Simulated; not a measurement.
Start of a relaxation of (Al,In)As alloy cell AlInAs2 (zinc blende start), prepared with a machine-learned potential:

```yaml
crystal:
  lattice:
    - [11.91927, -0.00012, -0.00010]
    - [-0.00012, 11.91971, 0.00040]
    - [-0.00010, 0.00040, 11.91976]
  atoms:
    - { symbol: Al, position: [0.50025, 0.99975, 0.99981] }
    - { symbol: In, position: [0.74641, 0.25323, 0.00012] }
    - { symbol: In, position: [0.74880, 0.99793, 0.25197] }
    - { symbol: Al, position: [0.00150, 0.99733, 0.00271] }
    - { symbol: In, position: [0.25240, 0.24816, 0.00208] }
    - { symbol: Al, position: [0.50182, 0.49919, 0.99840] }
    - { symbol: In, position: [0.75105, 0.74844, 0.99823] }
    - { symbol: In, position: [0.25142, 0.00170, 0.25200] }
    - { symbol: Al, position: [0.49647, 0.24621, 0.24961] }
    - { symbol: In, position: [0.75152, 0.50255, 0.24817] }
    - { symbol: Al, position: [0.49964, 0.99991, 0.49696] }
    - { symbol: In, position: [0.74957, 0.24608, 0.49987] }
    - { symbol: In, position: [0.74883, 0.99614, 0.74648] }
    - { symbol: Al, position: [0.99587, 0.50393, 0.00024] }
    - { symbol: In, position: [0.25018, 0.75015, 0.99989] }
    - { symbol: Al, position: [0.00027, 0.24923, 0.24968] }
    - { symbol: In, position: [0.24846, 0.49770, 0.24780] }
    - { symbol: Al, position: [0.50399, 0.75395, 0.24953] }
    - { symbol: Al, position: [0.99788, 0.99755, 0.50118] }
    - { symbol: Al, position: [0.25255, 0.24743, 0.49832] }
    - { symbol: In, position: [0.50230, 0.50152, 0.50531] }
    - { symbol: Al, position: [0.74841, 0.75171, 0.50191] }
    - { symbol: In, position: [0.25081, 0.99975, 0.74923] }
    - { symbol: Al, position: [0.50187, 0.25122, 0.75116] }
    - { symbol: Al, position: [0.74620, 0.50477, 0.75413] }
    - { symbol: Al, position: [0.99961, 0.75060, 0.25024] }
    - { symbol: In, position: [0.99912, 0.50051, 0.49640] }
    - { symbol: In, position: [0.25014, 0.75444, 0.49988] }
    - { symbol: In, position: [0.00165, 0.24820, 0.74790] }
    - { symbol: In, position: [0.25413, 0.49982, 0.75032] }
    - { symbol: Al, position: [0.50237, 0.74919, 0.74906] }
    - { symbol: Al, position: [0.99428, 0.75186, 0.75192] }
    - { symbol: As, position: [0.61248, 0.12370, 0.12533] }
    - { symbol: As, position: [0.88789, 0.37491, 0.12489] }
    - { symbol: As, position: [0.88825, 0.12340, 0.37439] }
    - { symbol: As, position: [0.11314, 0.12393, 0.12529] }
    - { symbol: As, position: [0.38944, 0.37526, 0.12447] }
    - { symbol: As, position: [0.61224, 0.62571, 0.12365] }
    - { symbol: As, position: [0.88582, 0.87390, 0.12532] }
    - { symbol: As, position: [0.38234, 0.12964, 0.38160] }
    - { symbol: As, position: [0.61773, 0.36844, 0.36724] }
    - { symbol: As, position: [0.87259, 0.64053, 0.37563] }
    - { symbol: As, position: [0.61072, 0.12353, 0.62543] }
    - { symbol: As, position: [0.86549, 0.38334, 0.63275] }
    - { symbol: As, position: [0.87977, 0.11697, 0.88195] }
    - { symbol: As, position: [0.11163, 0.62604, 0.12540] }
    - { symbol: As, position: [0.38730, 0.87631, 0.12517] }
    - { symbol: As, position: [0.12634, 0.36072, 0.37582] }
    - { symbol: As, position: [0.38229, 0.63151, 0.36783] }
    - { symbol: As, position: [0.61933, 0.86890, 0.38322] }
    - { symbol: As, position: [0.12572, 0.12298, 0.60991] }
    - { symbol: As, position: [0.37498, 0.36062, 0.62424] }
    - { symbol: As, position: [0.63372, 0.63303, 0.63151] }
    - { symbol: As, position: [0.88052, 0.86816, 0.61751] }
    - { symbol: As, position: [0.38855, 0.12455, 0.87470] }
    - { symbol: As, position: [0.61863, 0.38245, 0.86755] }
    - { symbol: As, position: [0.87964, 0.61867, 0.86811] }
    - { symbol: As, position: [0.11179, 0.87626, 0.37353] }
    - { symbol: As, position: [0.11788, 0.63276, 0.63285] }
    - { symbol: As, position: [0.39025, 0.87554, 0.62548] }
    - { symbol: As, position: [0.11871, 0.38241, 0.88341] }
    - { symbol: As, position: [0.38997, 0.62612, 0.87540] }
    - { symbol: As, position: [0.61264, 0.87441, 0.87556] }
    - { symbol: As, position: [0.11243, 0.87516, 0.87433] }
```

Calculation: PBE (plane waves to 420 eV, PAW). Scalar-relativistic, without spin–orbit coupling. Its k-point mesh 2×2×2 shifted by 0.5, 0.5, 0.5, Fermi–Dirac width 0.01 eV.

Held fixed: nothing of the cell; free forces relaxed under 0.03 eV/Å.

**Question.** What does it relax into, and how much energy is released?

**Answer.** The energy falls by 0.137 eV, and the end has space group P1.

```yaml
crystal:
  lattice:
    - [11.90898, -0.00047, -0.00084]
    - [-0.00047, 11.89158, 0.00187]
    - [-0.00084, 0.00188, 11.88506]
  atoms:
    - { symbol: Al, position: [0.49980, 0.00029, 0.00067] }
    - { symbol: In, position: [0.74788, 0.25248, 0.00007] }
    - { symbol: In, position: [0.74981, 0.99804, 0.25235] }
    - { symbol: Al, position: [0.99955, 0.99739, 0.00148] }
    - { symbol: In, position: [0.25226, 0.24980, 0.00227] }
    - { symbol: Al, position: [0.50250, 0.50059, 0.99741] }
    - { symbol: In, position: [0.74991, 0.74776, 0.99792] }
    - { symbol: In, position: [0.25034, 0.00184, 0.25179] }
    - { symbol: Al, position: [0.49837, 0.24749, 0.24933] }
    - { symbol: In, position: [0.75008, 0.50218, 0.24757] }
    - { symbol: Al, position: [0.50038, 0.99962, 0.50050] }
    - { symbol: In, position: [0.74790, 0.24732, 0.49982] }
    - { symbol: In, position: [0.74809, 0.99580, 0.74779] }
    - { symbol: Al, position: [0.99777, 0.50227, 0.00115] }
    - { symbol: In, position: [0.24971, 0.75000, 0.99997] }
    - { symbol: Al, position: [0.00285, 0.24764, 0.25018] }
    - { symbol: In, position: [0.25007, 0.49777, 0.24766] }
    - { symbol: Al, position: [0.50181, 0.75251, 0.25032] }
    - { symbol: Al, position: [0.00011, 0.99792, 0.49743] }
    - { symbol: Al, position: [0.25198, 0.24504, 0.49780] }
    - { symbol: In, position: [0.50210, 0.49999, 0.50233] }
    - { symbol: Al, position: [0.75002, 0.75291, 0.50212] }
    - { symbol: In, position: [0.25197, 0.99952, 0.74810] }
    - { symbol: Al, position: [0.49939, 0.25000, 0.74989] }
    - { symbol: Al, position: [0.74791, 0.50435, 0.75197] }
    - { symbol: Al, position: [0.99695, 0.75194, 0.24982] }
    - { symbol: In, position: [0.99774, 0.50223, 0.49961] }
    - { symbol: In, position: [0.25021, 0.75453, 0.49999] }
    - { symbol: In, position: [0.00003, 0.24967, 0.74998] }
    - { symbol: In, position: [0.25257, 0.50013, 0.75200] }
    - { symbol: Al, position: [0.50498, 0.75031, 0.75034] }
    - { symbol: Al, position: [0.99593, 0.75026, 0.75001] }
    - { symbol: As, position: [0.61360, 0.12381, 0.12592] }
    - { symbol: As, position: [0.88765, 0.37512, 0.12648] }
    - { symbol: As, position: [0.88665, 0.12500, 0.37557] }
    - { symbol: As, position: [0.11437, 0.12350, 0.12364] }
    - { symbol: As, position: [0.38955, 0.37540, 0.12361] }
    - { symbol: As, position: [0.61282, 0.62578, 0.12409] }
    - { symbol: As, position: [0.88428, 0.87389, 0.12390] }
    - { symbol: As, position: [0.38212, 0.12918, 0.38078] }
    - { symbol: As, position: [0.62000, 0.36809, 0.36655] }
    - { symbol: As, position: [0.87161, 0.63946, 0.37429] }
    - { symbol: As, position: [0.61287, 0.12400, 0.62568] }
    - { symbol: As, position: [0.86457, 0.38174, 0.63174] }
    - { symbol: As, position: [0.87868, 0.11634, 0.88114] }
    - { symbol: As, position: [0.11162, 0.62566, 0.12658] }
    - { symbol: As, position: [0.38605, 0.87664, 0.12599] }
    - { symbol: As, position: [0.12663, 0.36219, 0.37619] }
    - { symbol: As, position: [0.37990, 0.63180, 0.36882] }
    - { symbol: As, position: [0.61964, 0.86937, 0.38316] }
    - { symbol: As, position: [0.12525, 0.12314, 0.61123] }
    - { symbol: As, position: [0.37249, 0.36156, 0.62476] }
    - { symbol: As, position: [0.63364, 0.63268, 0.63147] }
    - { symbol: As, position: [0.88078, 0.87020, 0.61799] }
    - { symbol: As, position: [0.38655, 0.12492, 0.87579] }
    - { symbol: As, position: [0.61939, 0.38259, 0.86679] }
    - { symbol: As, position: [0.87974, 0.61830, 0.86914] }
    - { symbol: As, position: [0.11321, 0.87479, 0.37304] }
    - { symbol: As, position: [0.12106, 0.63241, 0.63225] }
    - { symbol: As, position: [0.38939, 0.87374, 0.62561] }
    - { symbol: As, position: [0.12003, 0.38210, 0.88361] }
    - { symbol: As, position: [0.38881, 0.62613, 0.87411] }
    - { symbol: As, position: [0.61342, 0.87531, 0.87686] }
    - { symbol: As, position: [0.11269, 0.87557, 0.87357] }
```
